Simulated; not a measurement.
## S on the 1x1 (111) surface of fcc Au (the real clean face reconstructs), one in a 1x1 cell, started at the site 'top Au'

Calculation: PBE (plane waves to 420 eV, PAW).

Model: 5-atom slab, 7.2 Å thick at the start under the adsorbate (thin: gaps and levels are the slab's own), 12x12x1 mesh, Fermi-Dirac 0.1 eV, dipole correction, 2 atoms held, the rest relaxed; symmetry of the start imposed; spin-polarised, no spin-orbit, no U, no dispersion correction. The starting moment vanished. At the end it is bonded to Au. In PBE it is, or lies within 0.03 eV of, the lowest of the starts that converged.

The adsorption energy against ⅛ S8(g) is 0.62 eV, the work function of the top face is 5.55 eV and the change of the work function comes out as 0.43 eV. The change of the step from the bottom to the top vacuum level, against the clean slab is 0.42 eV and the energy released by relaxation is 0.025 eV. The height of the binding atom over the mean of the host atoms within 0.3 Å of the top one is 2.395 Å and the magnetic moment of the cell is 0.00 μB. The nearest host atom of the binding atom is Au at 2.40 Å, the nearest Au of the second layer is at 5.06 Å and that of the third at 7.35 Å, the largest move of a host atom comes out as 0.03 Å and the cost comes out as about 110 core-seconds (a rough figure).

A negative adsorption energy means that the adsorbate is more stable on the surface than in its reference.
